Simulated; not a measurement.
Consider the energy of configuration A over configuration B. The value is E(A) − E(B).

Cell A: a sheet of composition Al16RhO24 laid out as a (0001) plane of Al2O3 (corundum, R-3c), 41 atoms, hexagonal cell of 9.62 Å (80.1 Å²), symmetry P1 within 0.02 Å, 4.2 Å thick under 17 Å of vacuum, in-plane vectors held at the crystal's; planes from bottom to top: Al4O12 | Al8 | Al4O12 | Rh, its two faces unlike (dipole correction applied); added, foreign or displaced atoms, above the top plane and within the planes: Al bound to 3 O at 1.71 Å; Al bound to 3 O at 1.71–1.74 Å; Al bound to 3 O at 1.72 Å; Al bound to 3 O at 1.71–1.72 Å; Rh bound to 2 O at 2.09–2.37 Å; a model cell; spin state with PBE: net moment 1.0 μB a cell, k-point mesh 3×3×1.
```yaml
crystal:
  lattice:
    - [9.61603, 0.00000, 0.00000]
    - [-4.80801, 8.32773, 0.00000]
    - [0.00000, 0.00000, 21.48339]
  atoms:
    - { symbol: Al, position: [0.33618, 0.16645, 0.39748] }
    - { symbol: Al, position: [0.17066, 0.33595, 0.46512] }
    - { symbol: Al, position: [0.33641, 0.16826, 0.52773] }
    - { symbol: Al, position: [0.00559, 0.00412, 0.46097] }
    - { symbol: O, position: [0.33332, 0.99070, 0.41326] }
    - { symbol: O, position: [0.01514, 0.34543, 0.41427] }
    - { symbol: O, position: [0.16409, 0.17131, 0.41295] }
    - { symbol: O, position: [0.33927, 0.34552, 0.51463] }
    - { symbol: O, position: [0.16092, 0.49281, 0.51632] }
    - { symbol: O, position: [0.01107, 0.16569, 0.51322] }
    - { symbol: Al, position: [0.33038, 0.66683, 0.39778] }
    - { symbol: Al, position: [0.16545, 0.83320, 0.46500] }
    - { symbol: Al, position: [0.33769, 0.66798, 0.52832] }
    - { symbol: Al, position: [0.00079, 0.49998, 0.46542] }
    - { symbol: O, position: [0.33755, 0.49768, 0.41647] }
    - { symbol: O, position: [0.01045, 0.84350, 0.41373] }
    - { symbol: O, position: [0.15776, 0.66719, 0.41474] }
    - { symbol: O, position: [0.33572, 0.84216, 0.51396] }
    - { symbol: O, position: [0.15993, 0.99351, 0.51441] }
    - { symbol: O, position: [0.00362, 0.66633, 0.51380] }
    - { symbol: Al, position: [0.83850, 0.17335, 0.39870] }
    - { symbol: Al, position: [0.67019, 0.33273, 0.46219] }
    - { symbol: Al, position: [0.83529, 0.16278, 0.53006] }
    - { symbol: Al, position: [0.50020, 0.00045, 0.46261] }
    - { symbol: O, position: [0.83829, 0.99657, 0.40971] }
    - { symbol: O, position: [0.51020, 0.34161, 0.41175] }
    - { symbol: O, position: [0.65905, 0.16539, 0.41210] }
    - { symbol: O, position: [0.83459, 0.33753, 0.51460] }
    - { symbol: O, position: [0.66786, 0.49651, 0.50834] }
    - { symbol: O, position: [0.51120, 0.16738, 0.51332] }
    - { symbol: Al, position: [0.83455, 0.66266, 0.40839] }
    - { symbol: Al, position: [0.66946, 0.83613, 0.45585] }
    - { symbol: Al, position: [0.83175, 0.66268, 0.54267] }
    - { symbol: Al, position: [0.50571, 0.50075, 0.46257] }
    - { symbol: O, position: [0.83723, 0.48608, 0.41199] }
    - { symbol: O, position: [0.50683, 0.84104, 0.41133] }
    - { symbol: O, position: [0.65740, 0.66674, 0.41032] }
    - { symbol: O, position: [0.83321, 0.83864, 0.50804] }
    - { symbol: O, position: [0.66070, 0.98996, 0.51081] }
    - { symbol: O, position: [0.51899, 0.67313, 0.51697] }
    - { symbol: Rh, position: [0.71989, 0.80329, 0.59425] }
```

Cell B: a sheet of composition Al16RhO24 laid out as a (0001) plane of Al2O3 (corundum, R-3c), 41 atoms, hexagonal cell of 9.62 Å (80.1 Å²), symmetry P3 within 0.02 Å, 4.0 Å thick under 16 Å of vacuum, in-plane vectors held at the crystal's; planes from bottom to top: Al4O12 | Al8 | Al4O12 | Rh, its two faces unlike (dipole correction applied); added, foreign or displaced atoms, above the top plane and within the planes: three times Al bound to 3 O at 1.70–1.72 Å; Al bound to 6 O at 1.91 Å; Al bound to 3 O at 1.71 Å; Rh bound to 3 O at 2.24 Å; a model cell; spin state with PBE: net moment 3.0 μB a cell, k-point mesh 3×3×1.
```xyz
41
Lattice="9.6160 0.0000 0.0000 -4.8080 8.3277 0.0000 0.0000 0.0000 20.5022" Properties=species:S:1:pos:R:3 pbc="T T T"
Al     2.4204     1.3158     8.6222
Al    -0.0304     2.7923     9.8734
Al     2.4245     1.4597    11.5141
Al     0.0230     0.0224     9.9858
O      3.2711    -0.1304     8.9245
O     -1.5933     2.8562     8.8507
O      0.7286     1.3955     8.8799
O      1.6080     2.8870    10.8847
O     -0.8179     4.1040    10.9783
O     -0.7147     1.4152    11.0302
Al    -0.0706     5.5737     8.6222
Al    -2.4040     6.9398    10.0653
Al     0.0519     5.4982    11.5141
Al    -2.4349     4.1726     9.9858
O      0.7980     4.0933     8.7117
O      5.6894     7.0619     8.9245
O     -1.7485     5.5601     8.9245
O     -0.7976     6.9521    11.0988
O     -3.2179     8.3248    11.0988
O     -3.1966     5.5424    11.0988
Al     7.2120     1.3880     8.5241
Al     4.8090     2.7414     9.8734
Al     7.2120     1.3880    11.3326
Al     4.8159    -0.0311     9.9858
O      3.2702     8.2794     8.8507
O      3.2681     2.8083     8.7117
O      5.5351     1.3559     8.8507
O      6.3438     2.8373    11.0302
O      3.9078     4.1130    10.8847
O      4.0668     1.4035    10.9783
Al     4.8623     5.6021     8.6222
Al     2.4334     6.9579     9.8734
Al     4.7356     5.5337    11.5141
Al     2.4040     4.1639     9.6013
O      5.6392     4.0971     8.8799
O      0.8442     6.9990     8.8799
O      3.1459     5.5900     8.7117
O      3.9631     6.9841    10.9783
O      1.5830     8.2391    11.0302
O      1.6962     5.4916    10.8847
Rh     2.4040     4.1639    12.5423
```

All numbers come from an electronic-structure code, plane waves with PAW, its PAW set soft_1, cutoff 420 eV. The structures are at rest with PBE, within the held lattices; other levels are single points on them. HSE06 runs on coarser k-point meshes, mended by the PBE difference between the two meshes. Neutral cells; Fermi-Dirac smearing of at most 0.05 eV in the solids, energies taken to zero width. The lattices are those relaxed with PBE or held as stated, so at other levels the solids can be strained, which adds to the spread. Larger cells are relaxed from a start prepared with the learned potential CHGNet, on a coarser mesh till forces fall under 0.03 eV/Å, which some starts already meet. A dispersion term (D3(BJ), or D4 for r2SCAN) was computed beside these levels and is taken off wherever the name lacks it. Space groups of crystals are read within 0.01 Å. Nuclei at rest; no vibrational terms. The structures are the rest points that the relaxations reached, not proven lowest. The d electrons get no Hubbard U. No search over spin orders was made beyond those shown. Values are for these cell sizes. Cell B has symmetry P3 within 0.02 Å and got no random move, so less symmetric positions, which may lie lower, weren't tried.

Problem. What value does PBE give?

Solution. -0.43 eV for A less B, so A lies lower.

Problem. List the value at the remaining levels and say how far they part.

Solution. 
```tsv
Level	value (eV)	less PBE
HSE06	-0.44	-0.01
```

The levels shown span only 0.01 eV, too little to tell them apart.
